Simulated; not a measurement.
# A computed series for PbSe: response to strain

Start from PbSe in the rock salt structure (space group Fm-3m, No. 225).

```
CELL_PARAMETERS angstrom
      0.00000     3.05080     3.05080
      3.05080     0.00000     3.05080
      3.05080     3.05080     0.00000
ATOMIC_POSITIONS crystal
  Se 0.00000 0.00000 0.00000
  Pb 0.50000 0.50000 0.50000
```

Cartesian axes are those of the cell as printed.

Strains are applied to the cell and any free atomic positions relax; under biaxial strain the out-of-plane vector relaxes too.

Method: PBEsol (PAW; 420 eV plane waves; scalar-relativistic without spin-orbit coupling).

Candidates:
(a) biaxial strain −2.28 %, plane normal [001], relaxed out of plane
(b) biaxial strain −3.38 %, plane normal [111], relaxed out of plane
(c) isotropic strain +1.63 %
(d) tensor shear ε_yz = +3.96 %

Notes on the quantities. energy relative to the base: free energy F.

Order them by energy relative to the base, highest first.

(b) biaxial strain −3.38 %, plane normal [111], relaxed out of plane (+16 meV/atom), (a) biaxial strain −2.28 %, plane normal [001], relaxed out of plane (+15 meV/atom), (c) isotropic strain +1.63 % (+11 meV/atom), (d) tensor shear ε_yz = +3.96 % (+9.7 meV/atom)

(a) and (b) lie only about 1 meV/atom apart, as do (c) and (d). Going from a 7×7×7 to the final 9×9×9 k-mesh moved the base's energy by about as much, so the order within each pair is not firm. A case with no gap was solved on a k-mesh chosen for an insulator, which is coarse for it. Stability against distortions was not tested. The final runs are not spin-polarised.
